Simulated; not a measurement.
# rhombohedral Bi (0 0 1) on diamond (1 1 1) (film strained to the substrate, faces as cut)

A periodic stack without vacuum, rhombohedral Bi (0 0 1) on diamond (1 1 1) (film strained to the substrate, faces as cut): substrate slab C42, film Bi6, surface cells [[1, 1], [-2, 1]] and [[-1, -1], [1, 0]], film strained by -4.5 and -4.5 %, faces C/C and Bi/Bi as cut (like faces can put a slab off its formula).

The start was prepared with a machine-learned potential, and the result is one local minimum, with the in-plane cell held and forces under 0.04 eV/Å; the film can end far from its bulk form. The diamond faces didn't stay as cut either: on both, the three outermost C atoms of the cell have moved together into a bonded triangle, and the gap below belongs to this reconstructed interface.

Method: PBE (plane waves to 420 eV, PAW). Scalar-relativistic, without spin–orbit coupling; the runs are not spin-polarised. Its k-point mesh 7×7×1, Fermi–Dirac width 0.05 eV.

interface area: 16.6 Å²
period: 29.36 Å
gaps between the outermost planes at the two interfaces: 1.57 and 1.57 Å
Bi–C contacts across the interfaces within 1.22 times the sum of covalent radii: 6, mean 2.28 Å
estimate of the barrier: withheld, since the whole stack has a gap of 0.33 eV on this k-point mesh (without spin–orbit coupling): the thin, strained Bi film isn't metallic here, so the Fermi level in the gap gives no Schottky barrier

```yaml
crystal:
  lattice:
    - [4.37417, 0.00009, -0.02524]
    - [-2.18699, 3.78803, 0.04343]
    - [1.29309, 0.86423, 29.35842]
  atoms:
    - { symbol: C, position: [0.69332, 0.68856, 0.04354] }
    - { symbol: C, position: [0.10340, 0.89344, 0.04352] }
    - { symbol: C, position: [0.89887, 0.49610, 0.04236] }
    - { symbol: C, position: [0.55542, 0.68161, 0.09245] }
    - { symbol: C, position: [0.20235, 0.00503, 0.09243] }
    - { symbol: C, position: [0.87886, 0.36117, 0.09247] }
    - { symbol: C, position: [0.87012, 0.67587, 0.11419] }
    - { symbol: C, position: [0.53965, 0.01142, 0.10818] }
    - { symbol: C, position: [0.20545, 0.34430, 0.10817] }
    - { symbol: C, position: [0.84983, 0.66060, 0.16464] }
    - { symbol: C, position: [0.51766, 0.99471, 0.16237] }
    - { symbol: C, position: [0.18382, 0.32775, 0.16236] }
    - { symbol: C, position: [0.17843, 0.65594, 0.18064] }
    - { symbol: C, position: [0.84337, 0.99084, 0.18069] }
    - { symbol: C, position: [0.50835, 0.32090, 0.18066] }
    - { symbol: C, position: [0.15695, 0.64057, 0.23333] }
    - { symbol: C, position: [0.82218, 0.97524, 0.23339] }
    - { symbol: C, position: [0.48744, 0.30582, 0.23337] }
    - { symbol: C, position: [0.48179, 0.63540, 0.25092] }
    - { symbol: C, position: [0.14822, 0.96829, 0.25092] }
    - { symbol: C, position: [0.81537, 0.30255, 0.25092] }
    - { symbol: C, position: [0.46059, 0.62004, 0.30359] }
    - { symbol: C, position: [0.12705, 0.95293, 0.30359] }
    - { symbol: C, position: [0.79416, 0.28718, 0.30359] }
    - { symbol: C, position: [0.78547, 0.61494, 0.32119] }
    - { symbol: C, position: [0.45492, 0.94964, 0.32113] }
    - { symbol: C, position: [0.12022, 0.28019, 0.32114] }
    - { symbol: C, position: [0.76397, 0.59957, 0.37387] }
    - { symbol: C, position: [0.43395, 0.93449, 0.37382] }
    - { symbol: C, position: [0.09899, 0.26452, 0.37385] }
    - { symbol: C, position: [0.09255, 0.59485, 0.38987] }
    - { symbol: C, position: [0.75812, 0.92763, 0.39215] }
    - { symbol: C, position: [0.42506, 0.26072, 0.39214] }
    - { symbol: C, position: [0.07283, 0.58069, 0.44033] }
    - { symbol: C, position: [0.73706, 0.91271, 0.44634] }
    - { symbol: C, position: [0.40413, 0.24560, 0.44633] }
    - { symbol: C, position: [0.38686, 0.57367, 0.46207] }
    - { symbol: C, position: [0.06344, 0.89718, 0.46206] }
    - { symbol: C, position: [0.74299, 0.25328, 0.46205] }
    - { symbol: C, position: [0.24133, 0.55215, 0.51098] }
    - { symbol: C, position: [0.03646, 0.75732, 0.51098] }
    - { symbol: C, position: [0.84317, 0.35914, 0.51215] }
    - { symbol: Bi, position: [0.64020, 0.51091, 0.88086] }
    - { symbol: Bi, position: [0.33025, 0.86095, 0.82271] }
    - { symbol: Bi, position: [0.43835, 0.96169, 0.56565] }
    - { symbol: Bi, position: [0.91887, 0.12835, 0.98887] }
    - { symbol: Bi, position: [0.03499, 0.22437, 0.73118] }
    - { symbol: Bi, position: [0.72529, 0.57471, 0.67304] }
```
